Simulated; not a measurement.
A computed series for Li2O: thickness series

The parent structure is Li$_{2}$O in the anti-fluorite structure (space group Fm-3m, No. 225; a = 4.573 Å). Axes: x, y, z lie along the cube axes.

Free-standing slabs (3 atom(s) a layer) normal to [111] with 15 Å of vacuum; in-plane cell held at bulk.

All numbers come from Kohn–Sham DFT with the r2SCAN functional, run with PAW and 500 eV plane waves, no spin-orbit coupling.

```json
[
 {"variant": "base", "band gap": "5.77 eV", "change of the spacing d12 from its bulk value of 0.660 Å": "–", "shortest interatomic distance": "1.980 Å"},
 {"variant": "1 layer", "band gap": "___", "change of the spacing d12 from its bulk value of 0.660 Å": "___", "shortest interatomic distance": "___"},
 {"variant": "2 layers", "band gap": "3.35 eV", "change of the spacing d12 from its bulk value of 0.660 Å": "-5.7 %", "shortest interatomic distance": "1.968 Å"},
 {"variant": "3 layers", "band gap": "3.42 eV", "change of the spacing d12 from its bulk value of 0.660 Å": "-5.7 %", "shortest interatomic distance": "1.968 Å"},
 {"variant": "4 layers", "band gap": "3.44 eV", "change of the spacing d12 from its bulk value of 0.660 Å": "-5.7 %", "shortest interatomic distance": "1.968 Å"},
 {"variant": "5 layers", "band gap": "3.45 eV", "change of the spacing d12 from its bulk value of 0.660 Å": "-5.7 %", "shortest interatomic distance": "1.968 Å"},
 {"variant": "6 layers", "band gap": "3.45 eV", "change of the spacing d12 from its bulk value of 0.660 Å": "-5.7 %", "shortest interatomic distance": "1.968 Å"}
]
```

Task: Complete the table.

Result: 
- 1 layer, band gap: 3.07 eV
- 1 layer, change of the spacing d12 from its bulk value of 0.660 Å: -4.8 %
- 1 layer, shortest interatomic distance: 1.970 Å

Stability against distortions was not tested.
